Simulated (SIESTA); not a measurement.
Band structure of HfCo (P1, 2 atoms in the cell).

```xyz
2
Lattice="3.1631 0.0000 0.0000 0.0000 3.1631 0.0000 0.0000 0.0000 3.1631" Properties=species:S:1:pos:R:3 pbc="T T T"
Hf     0.0485    -0.0296     0.0402
Co     1.5331     1.6112     1.5414
```
Moments meant for the start (each program seeds them in its own way; μB, in the order of the atoms Hf Co): 0.0 3.0.

Method: LDA PW92, numerical atomic orbitals DZP, PseudoDojo LDA standard norm-conserving potentials (rewritten from UPF to PSML) in SIESTA.

Settings: XC.functional = LDA; XC.authors = PW92; potentials = PseudoDojo LDA standard; PAO.BasisSize = DZP; PAO.EnergyShift = 0.01 Ry; MeshCutoff = 400 Ry; kgrid.MonkhorstPack = 6 6 6; OccupationFunction = MP; OccupationMPOrder = 0; ElectronicTemperature = 0.136 eV; Spin = polarized; DM.InitSpin = [1 +0.00, 2 +3.00]; MaxSCFIterations = 150; SCF.Mixer.Method = Pulay.

The starting cell comes from a database of computed structures (which also holds hypothetical and non-ambient phases and stackings), without a prior relaxation at this level. Its atoms were displaced at random from the sites of space group no. 221. Spin-orbit coupling is off. The starting moments vanished: the run ended non-magnetic, which need not be the lowest state. Values carry the incompleteness of an atom-centred basis.

Levels in eV from the Fermi level, bands 12 to 17 of the first spin channel:
| point | 12 | 13 | 14 | 15 | 16 | 17 |
|---|---|---|---|---|---|---|
| Γ | -1.32 | -1.27 | -1.26 | 1.07 | 1.11 | 5.13 |
| X | -1.43 | -1.22 | -0.94 | -0.40 | -0.03 | 1.51 |
| M | -2.18 | -0.60 | -0.22 | 0.76 | 0.84 | 1.76 |
| R | -1.90 | -1.89 | -1.86 | -0.59 | -0.59 | 6.64 |

Bands cross the Fermi level along this path, so the cell is metallic at this level.

Higher empty bands are left out: an atom-centred basis made for the valence describes them poorly.

The net moment of the cell came out as 0.00 μB.
